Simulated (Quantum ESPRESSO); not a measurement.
## A self-consistent single point of NaMnF₄ (P2_1/c, 12 atoms in the cell) with Quantum ESPRESSO

Level of theory: PBEsol+U, PseudoDojo standard norm-conserving (PBESOL) pseudopotentials (plane waves; Quantum ESPRESSO).

Input:

```fortran
&CONTROL
    calculation = 'scf'
    prefix = 'run'
    outdir = './tmp'
    pseudo_dir = './'
    tprnfor = .true.
    tstress = .true.
/
&SYSTEM
    ibrav = 0
    nat = 12
    ntyp = 3
    ecutwfc = 100
    occupations = 'smearing'
    smearing = 'gaussian'
    degauss = 0.0036749
    nspin = 2
    starting_magnetization(2) = 0.267
/
&ELECTRONS
    conv_thr = 1.0e-11
    mixing_beta = 0.3
/
ATOMIC_SPECIES
Na    22.9898  Na.upf
Mn    54.9380  Mn.upf
F     18.9984  F.upf
CELL_PARAMETERS {angstrom}
   5.7360000000     0.0000000000     0.0000000000
   0.0000000000     4.8920000000     0.0000000000
  -1.7829070000     0.0000000000     5.4644990000
ATOMIC_POSITIONS {crystal}
Na    0.5000000000    0.5000000000    0.0000000000
Na    0.5000000000    0.0000000000    0.5000000000
Mn    0.0000000000    0.5000000000    0.5000000000
Mn    0.0000000000    0.0000000000    0.0000000000
F     0.8757000000    0.7633000000    0.6655000000
F     0.1243000000    0.2633000000    0.8345000000
F     0.1243000000    0.2367000000    0.3345000000
F     0.8757000000    0.7367000000    0.1655000000
F     0.3014000000    0.6529000000    0.6101000000
F     0.6986000000    0.1529000000    0.8899000000
F     0.6986000000    0.3471000000    0.3899000000
F     0.3014000000    0.8471000000    0.1101000000
K_POINTS {automatic}
3 4 3  0 0 0
HUBBARD {atomic}
U Mn-3d 3.9
```

Output (repeated stretches shortened):

```
     Message from routine setup:
     using ibrav=0 with symmetry is DISCOURAGED, use correct ibrav instead
     G-vector sticks info
     --------------------
     sticks:   dense  smooth     PW     G-vecs:    dense   smooth      PW
     Sum        3191    3191    879               139865   139865   20073

     bravais-lattice index     =            0
     lattice parameter (alat)  =      10.8395  a.u.
     unit-cell volume          =    1034.7669 (a.u.)^3
     number of atoms/cell      =           12
     number of atomic types    =            3
     number of electrons       =       104.00
     number of Kohn-Sham states=           62
     kinetic-energy cutoff     =     100.0000  Ry
     charge density cutoff     =     400.0000  Ry
     scf convergence threshold =      1.0E-11
     mixing beta               =       0.3000
     number of iterations used =            8  plain     mixing
     Exchange-correlation= PBESOL
                           (   1   4  10   8   0   0   0)
     Hubbard projectors: atomic
     Hubbard parameters of DFT+U (Dudarev formulation) in eV:
     U(Mn-3d) =  3.9000

     crystal axes: (cart. coord. in units of alat)
               a(1) = (   1.000000   0.000000   0.000000 )
               a(2) = (   0.000000   0.852859   0.000000 )
               a(3) = (  -0.310828   0.000000   0.952667 )

     reciprocal axes: (cart. coord. in units 2 pi/alat)
               b(1) = (  1.000000 -0.000000  0.326271 )
               b(2) = (  0.000000  1.172527 -0.000000 )
               b(3) = (  0.000000  0.000000  1.049685 )

     ./Na.upf
     Pseudo is Norm-conserving, Zval =  9.0
     Using radial grid of 2016 points,  4 beta functions with:

     ./Mn.upf
     Pseudo is Norm-conserving + core correction, Zval = 15.0
     Using radial grid of 1448 points,  6 beta functions with:

     ./F.upf
     Pseudo is Norm-conserving + core correction, Zval =  7.0
   [... lines left out ...]
        k(    2) = (   0.0000000   0.0000000   0.3498948), wk =   0.0555556
        k(    3) = (   0.0000000   0.2931316   0.0000000), wk =   0.0555556
   [... 12 lines left out ...]

     Dense  grid:   139865 G-vectors     FFT dimensions: (  72,  60,  72)

     Initial potential from superposition of free atoms

     starting charge     103.9862, renormalised to     104.0000

     STARTING HUBBARD OCCUPATIONS:

     =================== HUBBARD OCCUPATIONS ===================
     ------------------------ ATOM    3 ------------------------
     Tr[ns(  3)] (up, down, total) =   5.00000  0.00000  5.00000
     Atomic magnetic moment for atom   3 =   5.00000
     SPIN  1
     eigenvalues:
       1.000  1.000  1.000  1.000  1.000
     SPIN  2
     eigenvalues:
       0.000  0.000  0.000  0.000  0.000
     ------------------------ ATOM    4 ------------------------
     Tr[ns(  4)] (up, down, total) =   5.00000  0.00000  5.00000
     Atomic magnetic moment for atom   4 =   5.00000
     SPIN  1
     eigenvalues:
       1.000  1.000  1.000  1.000  1.000
     SPIN  2
     eigenvalues:
       0.000  0.000  0.000  0.000  0.000

     Number of occupied Hubbard levels =   10.0000

     Atomic wfc used for Hubbard projectors are NOT orthogonalized
     Self-consistent Calculation

     iteration #  1     ecut=   100.00 Ry     beta= 0.30
     Davidson diagonalization with overlap
     ethr =  1.00E-02,  avg # of iterations =  4.6

     =================== HUBBARD OCCUPATIONS ===================
     ------------------------ ATOM    3 ------------------------
     Tr[ns(  3)] (up, down, total) =   4.44395  0.56593  5.00988
     Atomic magnetic moment for atom   3 =   3.87802
     SPIN  1
     eigenvalues:
       0.489  0.961  0.997  0.998  0.999
     SPIN  2
     eigenvalues:
       0.055  0.064  0.088  0.133  0.226
     ------------------------ ATOM    4 ------------------------
     Tr[ns(  4)] (up, down, total) =   4.44395  0.56593  5.00988
     Atomic magnetic moment for atom   4 =   3.87802
     SPIN  1
     eigenvalues:
       0.489  0.961  0.997  0.998  0.999
     SPIN  2
     eigenvalues:
       0.055  0.064  0.088  0.133  0.226

     Number of occupied Hubbard levels =   10.0198

     total energy              =   -1010.94591089 Ry
     estimated scf accuracy    <       1.55073294 Ry

   [... lines left out ...]
     estimated scf accuracy    <          6.5E-11 Ry

     total magnetization       =     8.00 Bohr mag/cell
     absolute magnetization    =     8.39 Bohr mag/cell

     iteration # 16     ecut=   100.00 Ry     beta= 0.30
     Davidson diagonalization with overlap
     ethr =  1.00E-13,  avg # of iterations =  1.8

     Magnetic moment per site  (integrated on atomic sphere of radius R)
     atom   1 (R=0.161)  charge=  7.8998  magn=  0.0006
     atom   2 (R=0.161)  charge=  7.8998  magn=  0.0006
     atom   3 (R=0.130)  charge= 11.4405  magn=  3.2460
     atom   4 (R=0.130)  charge= 11.4405  magn=  3.2460
     atom   5 (R=0.130)  charge=  6.1144  magn=  0.0199
     atom   6 (R=0.130)  charge=  6.1144  magn=  0.0199
     atom   7 (R=0.130)  charge=  6.1144  magn=  0.0199
     atom   8 (R=0.130)  charge=  6.1144  magn=  0.0199
     atom   9 (R=0.130)  charge=  6.1207  magn=  0.0010
     atom  10 (R=0.130)  charge=  6.1207  magn=  0.0010
     atom  11 (R=0.130)  charge=  6.1207  magn=  0.0010
     atom  12 (R=0.130)  charge=  6.1207  magn=  0.0010
     End of self-consistent calculation

     =================== HUBBARD OCCUPATIONS ===================
     ------------------------ ATOM    3 ------------------------
     Tr[ns(  3)] (up, down, total) =   4.52526  0.87453  5.39978
     Atomic magnetic moment for atom   3 =   3.65073
     SPIN  1
     eigenvalues:
       0.553  0.983  0.995  0.997  0.997
     SPIN  2
     eigenvalues:
       0.084  0.105  0.146  0.184  0.354
     ------------------------ ATOM    4 ------------------------
     Tr[ns(  4)] (up, down, total) =   4.52526  0.87453  5.39978
     Atomic magnetic moment for atom   4 =   3.65073
     SPIN  1
     eigenvalues:
       0.553  0.983  0.995  0.997  0.997
     SPIN  2
     eigenvalues:
       0.084  0.105  0.146  0.184  0.354

     Number of occupied Hubbard levels =   10.7996

 ------ SPIN UP ------------

          k = 0.0000 0.0000 0.0000 ( 17539 PWs)   bands (ev):

   -77.6079 -77.6077 -46.7141 -46.7134 -46.6566 -46.6566 -46.3649 -46.3632
   -45.1262 -45.1254 -19.1081 -18.8040 -18.5873 -18.5829 -18.4190 -18.4169
   -18.4134 -18.3385 -17.2389 -17.2306 -17.1937 -17.1904 -17.0315 -16.9810
    -3.5252  -3.2194  -3.0159  -2.9157  -2.8186  -2.4301  -2.3129  -1.6415
    -1.5620  -1.5077  -1.2355  -1.0330  -0.8296  -0.5099  -0.2792  -0.1707
     0.1443   0.2009   0.5333   0.5941   0.6565   0.7007   0.9296   1.1080
     1.3287   1.3859   1.5556   1.7555   1.7666   1.9243   2.1410   3.2531
     5.1381   5.3776   8.5915  13.3820  13.4318  14.0156

          k = 0.0000 0.0000 0.3499 ( 17466 PWs)   bands (ev):

   -77.6078 -77.6077 -46.7139 -46.7136 -46.6567 -46.6567 -46.3646 -46.3637
   -45.1256 -45.1252 -19.0340 -18.8710 -18.6298 -18.5989 -18.4546 -18.4215
   -18.3463 -18.3142 -17.2143 -17.2102 -17.1796 -17.1607 -17.0799 -17.0362
    -3.2372  -2.9601  -2.8524  -2.8108  -2.4527  -2.4244  -2.4019  -2.1610
    -2.1025  -1.7160  -1.6122  -1.2875  -0.6451  -0.5207  -0.0868   0.0868
     0.1085   0.2295   0.3895   0.6530   0.8157   0.9001   0.9137   1.0084
     1.3400   1.5521   1.6634   1.6895   1.7672   1.8224   2.2697   2.9679
     5.0831   5.2468   9.4427  11.4598  13.5293  13.6185

   [... lines left out ...]
     the Fermi energy is     4.1444 ev
!    total energy              =   -1011.24273269 Ry
     total magnetization       =     8.00 Bohr mag/cell
     absolute magnetization    =     8.39 Bohr mag/cell
   [... lines left out ...]

     convergence has been achieved in  16 iterations

     Forces acting on atoms (cartesian axes, Ry/au):

     atom    1 type  1   force =    -0.00000000    0.00000000   -0.00000000
     atom    2 type  1   force =     0.00000000    0.00000000    0.00000000
     atom    3 type  2   force =     0.00000000    0.00000000    0.00000000
     atom    4 type  2   force =     0.00000000    0.00000000    0.00000000
     atom    5 type  3   force =    -0.00651678    0.00551804    0.00074999
     atom    6 type  3   force =     0.00651678    0.00551804   -0.00074999
     atom    7 type  3   force =     0.00651678   -0.00551804   -0.00074999
     atom    8 type  3   force =    -0.00651678   -0.00551804    0.00074999
     atom    9 type  3   force =     0.01956215    0.00951677    0.00936376
     atom   10 type  3   force =    -0.01956215    0.00951677   -0.00936376
     atom   11 type  3   force =    -0.01956215   -0.00951677   -0.00936376
     atom   12 type  3   force =     0.01956215   -0.00951677    0.00936376

     Total force =     0.050375     Total SCF correction =     0.000005

          total   stress  (Ry/bohr**3)                   (kbar)     P=       34.27
   0.00028939   0.00000000   0.00004134           42.57        0.00        6.08
   0.00000000   0.00021455   0.00000000            0.00       31.56        0.00
   0.00004134   0.00000000   0.00019490            6.08        0.00       28.67

   JOB DONE.
```

The run converged in 16 iterations.

The starting cell comes from a database of published, mostly measured structures (it also holds non-ambient and calculated ones), without a prior relaxation at this level. The magnetic order is ferromagnetic, as set by the typed start; antiferromagnetic orders were not tried and may lie lower. With U or open f shells several self-consistent states can exist. With a pressure of about 3 GPa the cell is away from its equilibrium volume at this level.

Cost on one core of a shared machine: roughly 10 min.
